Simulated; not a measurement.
# Effect of isotropic strain +2.50 % on AlN

Base system: AlN in the zinc blende structure (space group F-43m, No. 216; a = 4.3423 Å).

Perturbation: an isotropic linear strain of +2.50 %; the atoms relax in the strained cell.

Computed with LDA (PAW, no spin-orbit coupling). Γ-centred 13×13×13 mesh, Fermi–Dirac width 0.05 eV.

```csv
quantity,base,changed,shift
volume per atom,10.23 Å³,11.02 Å³,+0.79 Å³
space group,F-43m (No. 216),F-43m (No. 216),–
energy relative to the base (free energy F),0 meV/atom,+35 meV/atom,+35 meV/atom
band gap,3.25 eV,3.21 eV,-0.04 eV
gap character,"indirect, Γ → X","indirect, Γ → X",–
smallest direct gap,4.39 eV,3.74 eV,-0.65 eV
mean gap deformation potential ΔEg/Δln V,–,-0.5 eV,–
width of the top valence band,2.76 eV,2.60 eV,-0.16 eV
electron mass,"0.52 mₑ along k, 0.32 mₑ across (at X)","0.54 mₑ along k, 0.33 mₑ across (at X)",–
"hole mass (degenerate bands, along [100])",–,"0.30, 1.4, 1.4 mₑ (at Γ)",–
"valley order (the lowest conduction-band minima on the path, energy above the VBM, named in the base's zone)",X along ⟨100⟩ 3.25 eV; Γ 4.39 eV,X along ⟨100⟩ 3.21 eV; Γ 3.74 eV,–
```

Final structure:

```xyz
2
Lattice="0.0000 2.2254 2.2254 2.2254 0.0000 2.2254 2.2254 2.2254 0.0000" Properties=species:S:1:pos:R:3 pbc="T T T"
Al     0.0000     0.0000     0.0000
N      1.1127     1.1127     1.1127
```

Cost of the whole job for the changed cell (relaxation, final SCF and bands): very roughly 2.9 core-seconds.

Masses are band curvatures over ±0.01 Å⁻¹ around the edge. Along k means along the line from Γ to the band edge. No phonon test of stability was made. This is not the structure that AlN has at room temperature and ambient pressure.
